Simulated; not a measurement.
## KF, response to strain

Take KF in the rock salt structure (space group Fm-3m, No. 225; a = 5.421 Å) as the base.

Strains are applied to the cell and any free atomic positions relax.

The values are results of Kohn–Sham DFT with the PBE functional, run with PAW and 420 eV plane waves, without spin-orbit coupling, not measurements.

| isotropic strain (%) | pressure (GPa) |
|---|---|
| -5.94 | 8.3 |
| -3 | 3.3 |
| -2.09 | ? |
| 0 | 0.0 |
| 4.05 | -2.6 |
| 4.79 | -2.9 |

Q: Fit P = P₀ − Bδ + Cδ² with δ = (1 + ε)³ − 1 to the rows shown and predict the withheld row.

A: Least squares on the printed values gives P₀ = -0.1 GPa, B = 32.9 GPa, C = 100 GPa (largest residual 0.2 GPa); this predicts 2.3 GPa, and the run gives 2.1 GPa, 0.2 lower.

Whether these cells are dynamically stable was not tested.
